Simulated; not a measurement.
This concerns the formation energy of InAs (zinc blende, F-43m) from the elements. Reaction: As (R-3m) + In (I4/mmm) → InAs (zinc blende). A negative value means that the right-hand side lies lower. The value is per atom of the solid.

InAs (zinc blende, F-43m), 2 atoms in the cell, k-point mesh 10×10×10 on the run's own vectors.
```yaml
crystal:
  lattice:
    - [0.00000, 3.05645, 3.05645]
    - [3.05645, 0.00000, 3.05645]
    - [3.05645, 3.05645, 0.00000]
  atoms:
    - { symbol: In, position: [0.25000, 0.25000, 0.25000] }
    - { symbol: As, position: [0.00000, 0.00000, 0.00000] }
```

As (R-3m), 2 atoms in the cell, k-point mesh 12×12×12 on the run's own vectors. Conventional cell: a = 3.7842 Å, b = 3.7842 Å, c = 10.1021 Å, α = 90.00°, β = 90.00°, γ = 120.00°.

In (I4/mmm), 1 atom in the cell, k-point mesh 24×24×24 on the run's own vectors. Conventional cell: a = b = 3.3743 Å, c = 4.5820 Å, α = β = γ = 90.00°.

All numbers come from an electronic-structure code, plane waves with PAW, its PAW set soft_1, cutoff 420 eV, 500 eV for r2SCAN. The structures are at rest with PBE+D3(BJ); other levels are single points on them, but for the rows marked own geometry. HSE06 runs on coarser k-point meshes, mended by the PBE difference between the two meshes. Some cells are metallic or hold partly filled levels, where a hybrid on a coarse mesh is less sure. Neutral cells; Fermi-Dirac smearing of at most 0.10 eV in the solids, energies taken to zero width. The lattices are those relaxed with PBE+D3(BJ), so at other levels the solids can be strained, which adds to the spread. No zero-point or thermal terms. The runs are scalar-relativistic, without spin-orbit coupling.

Q: Estimate the value that r2SCAN+D4 returns for this input.

A: -0.38 eV/atom, for As (R-3m) + In (I4/mmm) → InAs (zinc blende).

Q: What do the other levels give, and how wide is the spread?

A: 
```json
[
 {"Level": "PBE+D3(BJ)", "value (eV/atom)": "-0.18", "less r2SCAN+D4": "0.20"},
 {"Level": "HSE06+D3(BJ)", "value (eV/atom)": "-0.29", "less r2SCAN+D4": "0.09"},
 {"Level": "r2SCAN+D4 (own geometry)", "value (eV/atom)": "-0.38", "less r2SCAN+D4": "0.00"}
]
```

The levels shown span 0.20 eV/atom, from r2SCAN+D4 (-0.38) to PBE+D3(BJ) (-0.18).
